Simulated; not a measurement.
# PBE against r2SCAN: ZrSiO4, pressure −2 GPa

The parent structure is ZrSiO₄ (space group I4_1/amd, No. 141; a = 6.678 Å, c = 6.024 Å).

(Cell as relaxed with PBE.)

Levels (PAW, earlier PAW set): PBE (420 eV, scalar-relativistic without spin-orbit coupling); r2SCAN (500 eV, scalar-relativistic without spin-orbit coupling).

Each level relaxes its own structure.

```json
[
 {"base": "volume per atom", "PBE": "11.19 Å³", "r2SCAN": "10.95 Å³"},
 {"base": "lattice parameter a", "PBE": "6.678 Å", "r2SCAN": "6.623 Å"}
]
```

Now apply this change: hydrostatic tension (pressure −2 GPa).

```json
[
 {"quantity": "lattice parameter a", "PBE": "6.705 Å", "r2SCAN": "6.647 Å"},
 {"quantity": "c/a ratio", "PBE": "0.900", "r2SCAN": "0.903"}
]
```

PBE's lattice parameter a lies 0.058 Å above r2SCAN's (0.9 %); PBE's c/a ratio lies 0.003 below r2SCAN's. Neither level is exact; r2SCAN is the comparison here, not a measurement.

Load acts through the strain it causes; cell and atoms are relaxed under it. Stability against distortions was not tested.
